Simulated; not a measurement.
A structure of (SrTiO3)4/(SrZrO3)5 cubic perovskite (001) superlattice on SrZrO3 (SrZrO3 held in this type, which need not be the stable form; untilted and non-polar, as the cell's symmetry holds it, where a distortion can lie lower) off equilibrium:

```yaml
crystal:
  lattice:
    - [4.17207, 0.00000, 0.00000]
    - [0.00000, 4.17207, 0.00000]
    - [0.00000, 0.00000, 35.98386]
  atoms:
    - { symbol: Sr, position: [0.00000, 0.00000, 0.00000] }
    - { symbol: O, position: [0.50000, 0.50000, 0.00000] }
    - { symbol: Ti, position: [0.50000, 0.50000, 0.05254] }
    - { symbol: O, position: [0.50000, 0.00000, 0.05254] }
    - { symbol: O, position: [0.00000, 0.50000, 0.05254] }
    - { symbol: Sr, position: [0.00000, 0.00000, 0.10507] }
    - { symbol: O, position: [0.50000, 0.50000, 0.10507] }
    - { symbol: Ti, position: [0.50000, 0.50000, 0.15761] }
    - { symbol: O, position: [0.50000, 0.00000, 0.15761] }
    - { symbol: O, position: [0.00000, 0.50000, 0.15761] }
    - { symbol: Sr, position: [0.00000, 0.00000, 0.21014] }
    - { symbol: O, position: [0.50000, 0.50000, 0.21014] }
    - { symbol: Ti, position: [0.50000, 0.50000, 0.26268] }
    - { symbol: O, position: [0.50000, 0.00000, 0.26268] }
    - { symbol: O, position: [0.00000, 0.50000, 0.26268] }
    - { symbol: Sr, position: [0.00000, 0.00000, 0.31521] }
    - { symbol: O, position: [0.50000, 0.50000, 0.31521] }
    - { symbol: Ti, position: [0.50000, 0.50000, 0.36775] }
    - { symbol: O, position: [0.50000, 0.00000, 0.36775] }
    - { symbol: O, position: [0.00000, 0.50000, 0.36775] }
    - { symbol: Sr, position: [0.00000, 0.00000, 0.42029] }
    - { symbol: O, position: [0.50000, 0.50000, 0.42029] }
    - { symbol: Zr, position: [0.50000, 0.50000, 0.47826] }
    - { symbol: O, position: [0.50000, 0.00000, 0.47826] }
    - { symbol: O, position: [0.00000, 0.50000, 0.47826] }
    - { symbol: Sr, position: [0.00000, 0.00000, 0.53623] }
    - { symbol: O, position: [0.50000, 0.50000, 0.53623] }
    - { symbol: Zr, position: [0.50000, 0.50000, 0.59420] }
    - { symbol: O, position: [0.50000, 0.00000, 0.59420] }
    - { symbol: O, position: [0.00000, 0.50000, 0.59420] }
    - { symbol: Sr, position: [0.00000, 0.00000, 0.65217] }
    - { symbol: O, position: [0.50000, 0.50000, 0.65217] }
    - { symbol: Zr, position: [0.50000, 0.50000, 0.71014] }
    - { symbol: O, position: [0.50000, 0.00000, 0.71014] }
    - { symbol: O, position: [0.00000, 0.50000, 0.71014] }
    - { symbol: Sr, position: [0.00000, 0.00000, 0.76811] }
    - { symbol: O, position: [0.50000, 0.50000, 0.76811] }
    - { symbol: Zr, position: [0.50000, 0.50000, 0.82609] }
    - { symbol: O, position: [0.50000, 0.00000, 0.82609] }
    - { symbol: O, position: [0.00000, 0.50000, 0.82609] }
    - { symbol: Sr, position: [0.00000, 0.00000, 0.88406] }
    - { symbol: O, position: [0.50000, 0.50000, 0.88406] }
    - { symbol: Zr, position: [0.50000, 0.50000, 0.94203] }
    - { symbol: O, position: [0.50000, 0.00000, 0.94203] }
    - { symbol: O, position: [0.00000, 0.50000, 0.94203] }
```

All values below come from PBE (plane waves to 420 eV, PAW). Scalar-relativistic, without spin–orbit coupling; the runs are not spin-polarised. Its k-point mesh 6×6×1, Fermi–Dirac width 0.01 eV.

Task: What forces act on the atoms (eV/Å, in the order given), and what is the pressure?

Result: 
```json
[
 {"atom": "Sr1", "Fx": "0.000", "Fy": "0.000", "Fz": "0.202"},
 {"atom": "O2", "Fx": "0.000", "Fy": "0.000", "Fz": "-0.156"},
 {"atom": "Ti3", "Fx": "0.000", "Fy": "0.000", "Fz": "-0.259"},
 {"atom": "O4", "Fx": "0.000", "Fy": "0.000", "Fz": "-0.031"},
 {"atom": "O5", "Fx": "0.000", "Fy": "0.000", "Fz": "-0.031"},
 {"atom": "Sr6", "Fx": "0.000", "Fy": "0.000", "Fz": "0.028"},
 {"atom": "O7", "Fx": "0.000", "Fy": "0.000", "Fz": "0.043"},
 {"atom": "Ti8", "Fx": "0.000", "Fy": "0.000", "Fz": "-0.002"},
 {"atom": "O9", "Fx": "0.000", "Fy": "0.000", "Fz": "-0.002"},
 {"atom": "O10", "Fx": "0.000", "Fy": "0.000", "Fz": "-0.002"},
 {"atom": "Sr11", "Fx": "0.000", "Fy": "0.000", "Fz": "0.000"},
 {"atom": "O12", "Fx": "0.000", "Fy": "0.000", "Fz": "0.000"},
 {"atom": "Ti13", "Fx": "0.000", "Fy": "0.000", "Fz": "0.002"},
 {"atom": "O14", "Fx": "0.000", "Fy": "0.000", "Fz": "0.002"},
 {"atom": "O15", "Fx": "0.000", "Fy": "0.000", "Fz": "0.002"},
 {"atom": "Sr16", "Fx": "0.000", "Fy": "0.000", "Fz": "-0.028"},
 {"atom": "O17", "Fx": "0.000", "Fy": "0.000", "Fz": "-0.043"},
 {"atom": "Ti18", "Fx": "0.000", "Fy": "0.000", "Fz": "0.259"},
 {"atom": "O19", "Fx": "0.000", "Fy": "0.000", "Fz": "0.031"},
 {"atom": "O20", "Fx": "0.000", "Fy": "0.000", "Fz": "0.031"},
 {"atom": "Sr21", "Fx": "0.000", "Fy": "0.000", "Fz": "-0.202"},
 {"atom": "O22", "Fx": "0.000", "Fy": "0.000", "Fz": "0.156"},
 {"atom": "Zr23", "Fx": "0.000", "Fy": "0.000", "Fz": "0.198"},
 {"atom": "O24", "Fx": "0.000", "Fy": "0.000", "Fz": "0.020"},
 {"atom": "O25", "Fx": "0.000", "Fy": "0.000", "Fz": "0.020"},
 {"atom": "Sr26", "Fx": "0.000", "Fy": "0.000", "Fz": "-0.023"},
 {"atom": "O27", "Fx": "0.000", "Fy": "0.000", "Fz": "-0.041"},
 {"atom": "Zr28", "Fx": "0.000", "Fy": "0.000", "Fz": "0.001"},
 {"atom": "O29", "Fx": "0.000", "Fy": "0.000", "Fz": "0.002"},
 {"atom": "O30", "Fx": "0.000", "Fy": "0.000", "Fz": "0.002"},
 {"atom": "Sr31", "Fx": "0.000", "Fy": "0.000", "Fz": "-0.001"},
 {"atom": "O32", "Fx": "0.000", "Fy": "0.000", "Fz": "-0.002"},
 {"atom": "Zr33", "Fx": "0.000", "Fy": "0.000", "Fz": "0.000"},
 {"atom": "O34", "Fx": "0.000", "Fy": "0.000", "Fz": "0.000"},
 {"atom": "O35", "Fx": "0.000", "Fy": "0.000", "Fz": "0.000"},
 {"atom": "Sr36", "Fx": "0.000", "Fy": "0.000", "Fz": "0.001"},
 {"atom": "O37", "Fx": "0.000", "Fy": "0.000", "Fz": "0.002"},
 {"atom": "Zr38", "Fx": "0.000", "Fy": "0.000", "Fz": "-0.001"},
 {"atom": "O39", "Fx": "0.000", "Fy": "0.000", "Fz": "-0.002"},
 {"atom": "O40", "Fx": "0.000", "Fy": "0.000", "Fz": "-0.002"},
 {"atom": "Sr41", "Fx": "0.000", "Fy": "0.000", "Fz": "0.023"},
 {"atom": "O42", "Fx": "0.000", "Fy": "0.000", "Fz": "0.041"},
 {"atom": "Zr43", "Fx": "0.000", "Fy": "0.000", "Fz": "-0.198"},
 {"atom": "O44", "Fx": "0.000", "Fy": "0.000", "Fz": "-0.020"},
 {"atom": "O45", "Fx": "0.000", "Fy": "0.000", "Fz": "-0.020"}
]
```

Pressure: -3.71 GPa.
